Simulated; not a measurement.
A geometry from early in the relaxation of CF2 on the (100) surface of silicon (p(2x2) alternately buckled dimers; a constructed slab, bottom: dihydride, held), one in a cell of 60 Å², started at the site 'hollow Si-Si-Si over Si at depth 2.7 Å'.

```
CELL_PARAMETERS angstrom
      7.73575     0.00000     0.00000
      0.00000     7.73575     0.00000
      0.00000     0.00000    30.00000
ATOMIC_POSITIONS crystal
  Si 0.25000 0.00000 0.35325
  Si 0.75000 0.00000 0.35325
  Si 0.25000 0.50000 0.35325
  Si 0.75000 0.50000 0.35325
  Si 0.25000 0.25000 0.39883
  Si 0.75000 0.25000 0.39883
  Si 0.25000 0.75000 0.39883
  Si 0.75000 0.75000 0.39883
  Si 0.99745 0.25008 0.44428
  Si 0.50255 0.24992 0.44428
  Si 0.99745 0.74992 0.44428
  Si 0.50255 0.75009 0.44428
  Si 0.98755 0.00041 0.48948
  Si 0.50574 0.99950 0.48912
  Si 0.99200 0.50021 0.48897
  Si 0.51186 0.50002 0.48913
  Si 0.24710 0.99898 0.52902
  Si 0.74443 0.00201 0.53945
  Si 0.25170 0.50968 0.52811
  Si 0.75313 0.49182 0.53935
  Si 0.25375 0.25609 0.56888
  Si 0.75151 0.24492 0.58895
  Si 0.24926 0.75294 0.57475
  Si 0.74893 0.74654 0.58359
  Si 0.03278 0.23354 0.62165
  Si 0.46950 0.27262 0.62259
  Si 0.01071 0.76434 0.62515
  Si 0.48688 0.73321 0.62540
  Si 0.07982 0.99954 0.67297
  Si 0.36472 0.99834 0.64589
  Si 0.13504 0.50241 0.64720
  Si 0.41622 0.50242 0.67528
  H  0.39698 0.00000 0.32167
  H  0.10302 0.00000 0.32167
  H  0.89698 0.00000 0.32167
  H  0.60302 0.00000 0.32167
  H  0.39698 0.50000 0.32167
  H  0.10302 0.50000 0.32167
  H  0.89698 0.50000 0.32167
  H  0.60302 0.50000 0.32167
  C  0.75442 0.16351 0.68109
  F  0.82798 0.30962 0.69691
  F  0.61309 0.14217 0.70754
```

Set-up: 43 atoms, 10.6 Å thick at the start with caps and adatoms under the adsorbate (thin: gaps and levels are the slab's own); mesh 3x3x1; 0.01 eV smearing; dipole correction on; one frame; no symmetry held; no spin, no spin-orbit, no U, no dispersion correction.

Q: Which of the free atoms feel forces over three tenths of the largest in PBE, and what are they? Held atoms (counted from 1): 1, 2, 3, 4, 5, 6, 7, 8, 9, 10, 11, 12, 33, 34, 35, 36, 37, 38, 39, 40.

A: 

| atom | Fx (eV/Å) | Fy | Fz |
|---|---|---|---|
| F43 | 0.83 | -0.11 | 0.18 |
| F42 | -0.65 | -0.17 | 0.32 |
| C41 | -0.10 | 0.11 | 0.54 |
| Si22 | -0.07 | 0.14 | -0.40 |
| Si26 | 0.39 | -0.09 | 0.14 |
| Si29 | -0.17 | 0.19 | -0.10 |
